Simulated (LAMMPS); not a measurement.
Simulation of Ge (diamond structure), 4096 atoms, at 200 K and 0 GPa, heated as the crystal.

Method: classical MD, pair style tersoff, file SiCGe.tersoff (SiCGe.tersoff-Si(D)-Ge), run in LAMMPS.

Starting crystal:

```cif
data_Ge8
_chemical_formula_sum 'Ge8'
_space_group_name_H-M_alt 'Fd-3m :1'
_space_group_IT_number 227
_space_group_name_Hall 'F 4d 2 3 -1d'
_cell_length_a 5.65800
_cell_length_b 5.65800
_cell_length_c 5.65800
_cell_angle_alpha 90.000
_cell_angle_beta 90.000
_cell_angle_gamma 90.000
loop_
_atom_site_label
_atom_site_type_symbol
_atom_site_symmetry_multiplicity
_atom_site_Wyckoff_symbol
_atom_site_fract_x
_atom_site_fract_y
_atom_site_fract_z
_atom_site_occupancy
Ge1 Ge 8 b 0.50000 0.50000 0.50000 1
```

Problem. Give the mean frequency of the velocity spectrum and the volume per atom as this potential yields them.

Solution. mean frequency of the velocity spectrum: 6.6 THz; volume per atom: 22.7419 ± 0.0001 Å³.
